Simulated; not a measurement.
Here is the system:

End structure of Sn on a Ni site (middle of the slab) in a 3x3 cell of the 1x1 (111) surface of fcc Ni, ferromagnetic:

```yaml
crystal:
  lattice:
    - [7.46572, 0.00000, 0.00000]
    - [-3.73286, 6.46550, 0.00000]
    - [0.00000, 0.00000, 25.50000]
  atoms:
    - { symbol: Ni, position: [0.11111, 0.22222, 0.38155] }
    - { symbol: Ni, position: [0.11111, 0.55556, 0.38155] }
    - { symbol: Ni, position: [0.11111, 0.88889, 0.38155] }
    - { symbol: Ni, position: [0.44444, 0.22222, 0.38155] }
    - { symbol: Ni, position: [0.44444, 0.55556, 0.38155] }
    - { symbol: Ni, position: [0.44444, 0.88889, 0.38155] }
    - { symbol: Ni, position: [0.77778, 0.22222, 0.38155] }
    - { symbol: Ni, position: [0.77778, 0.55556, 0.38155] }
    - { symbol: Ni, position: [0.77778, 0.88889, 0.38155] }
    - { symbol: Sn, position: [0.22222, 0.11111, 0.46430] }
    - { symbol: Ni, position: [0.22294, 0.45194, 0.46181] }
    - { symbol: Ni, position: [0.22294, 0.77100, 0.46181] }
    - { symbol: Ni, position: [0.56233, 0.11039, 0.46181] }
    - { symbol: Ni, position: [0.56233, 0.45194, 0.46181] }
    - { symbol: Ni, position: [0.55556, 0.77778, 0.46164] }
    - { symbol: Ni, position: [0.88139, 0.11039, 0.46181] }
    - { symbol: Ni, position: [0.88889, 0.44444, 0.46099] }
    - { symbol: Ni, position: [0.88139, 0.77100, 0.46181] }
    - { symbol: Ni, position: [0.99266, 0.99633, 0.54611] }
    - { symbol: Ni, position: [0.99978, 0.33355, 0.54195] }
    - { symbol: Ni, position: [0.99978, 0.66623, 0.54195] }
    - { symbol: Ni, position: [0.33700, 0.99633, 0.54611] }
    - { symbol: Ni, position: [0.33700, 0.34067, 0.54611] }
    - { symbol: Ni, position: [0.33490, 0.66745, 0.54296] }
    - { symbol: Ni, position: [0.66588, 0.99843, 0.54296] }
    - { symbol: Ni, position: [0.66711, 0.33355, 0.54195] }
    - { symbol: Ni, position: [0.66588, 0.66745, 0.54296] }
    - { symbol: Ni, position: [0.11044, 0.22290, 0.62271] }
    - { symbol: Ni, position: [0.11105, 0.55553, 0.62095] }
    - { symbol: Ni, position: [0.11044, 0.88754, 0.62271] }
    - { symbol: Ni, position: [0.44580, 0.22290, 0.62271] }
    - { symbol: Ni, position: [0.44578, 0.55822, 0.62340] }
    - { symbol: Ni, position: [0.44578, 0.88756, 0.62340] }
    - { symbol: Ni, position: [0.77781, 0.22228, 0.62095] }
    - { symbol: Ni, position: [0.77781, 0.55553, 0.62095] }
    - { symbol: Ni, position: [0.77511, 0.88756, 0.62340] }
```

Set-up: 36 atoms, 6.0 Å thick at the start (thin: gaps and levels are the slab's own); mesh 5x5x1; 0.1 eV smearing; dipole correction on; 9 atoms held, the rest relaxed; start symmetry kept, larger cells not searched; spin-polarised, no spin-orbit, no U.

Q: Estimate the change of the top face's work function, against the clean slab, that PBE returns for this input.

A: 0.009 eV

Q: Estimate the change of the step from the bottom to the top vacuum level, against the clean slab that PBE returns for this input.

A: -0.017 eV

Q: Estimate the formation energy per cell of the Sn substitution, starting from the clean slab, with ferromagnetic fcc Ni and beta tin as reservoirs, that PBE returns for this input.

A: 0.080 eV

Q: Estimate the work function of the top face that PBE returns for this input.

A: 5.09 eV
